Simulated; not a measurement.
Band offset of GaN/Al0.125Ga0.875N (0001) on AlN by the potential line-up, from a (0001) superlattice of 6 layers of GaN and 6 of Al0.125Ga0.875N (both in the wurtzite type), in-plane lattice that of AlN; the cell holds Ga45N48Al3 (the alloy is one fixed pattern in a 16-atom cell, repeated, and so ordered). Offsets are the edge of Al0.125Ga0.875N less that of GaN.

Values marked by level come from PBE (plane waves to 420 eV, PAW); HSE06 (plane waves to 420 eV, PAW). Geometries and values that name no level are of the first. No spin–orbit coupling; PBE gaps are too small against experiment. Its k-point mesh 5×5×1, Fermi–Dirac width 0.01 eV. HSE06 ran on meshes of its own (9×9×4, 3×3×3); its edges and gaps are taken over the mesh and over extra points off it, mostly where PBE has its edges.

```json
[
 {"quantity (eV)": "valence edge over the bulk's mean potential (HSE06)", "GaN": "3.801", "Al0.125Ga0.875N": "3.648"},
 {"quantity (eV)": "conduction edge over the same (HSE06)", "GaN": "6.863", "Al0.125Ga0.875N": "6.994"}
]
```

In the superlattice the mean electrostatic potential energy in Al0.125Ga0.875N lies +0.048 eV against that in GaN (PBE). The (0001) axis is polar, so built-in fields tilt the bands within the layers; the offsets and the type of alignment asked for are those of flat bands, without this tilt.

Q: Work out the offsets and the type of alignment.

A: Valence: 3.648 − (3.801) + (+0.048) = -0.105 eV. Conduction: 6.994 − (6.863) + (+0.048) = +0.179 eV. The junction is type I (straddling).
